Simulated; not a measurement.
Start of a relaxation of (Al,La)N alloy cell Al7LaN8 (wurtzite start), prepared with a machine-learned potential:

```yaml
crystal:
  lattice:
    - [6.49755, 0.00000, 0.00000]
    - [0.00000, 5.58405, 0.00668]
    - [0.00000, 0.00611, 5.14647]
  atoms:
    - { symbol: Al, position: [0.00000, 0.31239, 0.00365] }
    - { symbol: Al, position: [0.50000, 0.33851, 0.99333] }
    - { symbol: Al, position: [0.26134, 0.84102, 0.00317] }
    - { symbol: Al, position: [0.73866, 0.84102, 0.00317] }
    - { symbol: Al, position: [0.26361, 0.16483, 0.49194] }
    - { symbol: Al, position: [0.73639, 0.16483, 0.49194] }
    - { symbol: Al, position: [0.50000, 0.67584, 0.49342] }
    - { symbol: La, position: [0.00000, 0.66560, 0.49152] }
    - { symbol: N, position: [0.00000, 0.25936, 0.36638] }
    - { symbol: N, position: [0.50000, 0.34919, 0.37223] }
    - { symbol: N, position: [0.28831, 0.85786, 0.36258] }
    - { symbol: N, position: [0.71169, 0.85786, 0.36258] }
    - { symbol: N, position: [0.25438, 0.16982, 0.86911] }
    - { symbol: N, position: [0.74562, 0.16982, 0.86911] }
    - { symbol: N, position: [0.50000, 0.66778, 0.86882] }
    - { symbol: N, position: [0.00000, 0.66427, 0.96504] }
```

The numbers are results of PBE (plane waves to 420 eV, PAW), not measurements. Scalar-relativistic, without spin–orbit coupling. Its k-point mesh 3×4×4, Fermi–Dirac width 0.01 eV.

Held fixed: nothing of the cell; free forces relaxed under 0.03 eV/Å.

Problem. What does it relax into, and how much energy is released?

Solution. The energy falls by 0.031 eV, and the end has space group Pm, which the start had and the run cannot lower.

```yaml
crystal:
  lattice:
    - [6.52114, 0.00000, 0.00000]
    - [0.00000, 5.57361, 0.01586]
    - [0.00000, 0.01450, 5.19018]
  atoms:
    - { symbol: Al, position: [0.00000, 0.31230, 0.00532] }
    - { symbol: Al, position: [0.50000, 0.33828, 0.99172] }
    - { symbol: Al, position: [0.26204, 0.84170, 0.00543] }
    - { symbol: Al, position: [0.73796, 0.84170, 0.00543] }
    - { symbol: Al, position: [0.26349, 0.16485, 0.49104] }
    - { symbol: Al, position: [0.73651, 0.16485, 0.49104] }
    - { symbol: Al, position: [0.50000, 0.67330, 0.49484] }
    - { symbol: La, position: [0.00000, 0.66658, 0.49299] }
    - { symbol: N, position: [0.00000, 0.25671, 0.36477] }
    - { symbol: N, position: [0.50000, 0.34969, 0.37087] }
    - { symbol: N, position: [0.29058, 0.85769, 0.36230] }
    - { symbol: N, position: [0.70942, 0.85769, 0.36230] }
    - { symbol: N, position: [0.25339, 0.17054, 0.86726] }
    - { symbol: N, position: [0.74661, 0.17054, 0.86726] }
    - { symbol: N, position: [0.50000, 0.66763, 0.86791] }
    - { symbol: N, position: [0.00000, 0.66594, 0.96750] }
```
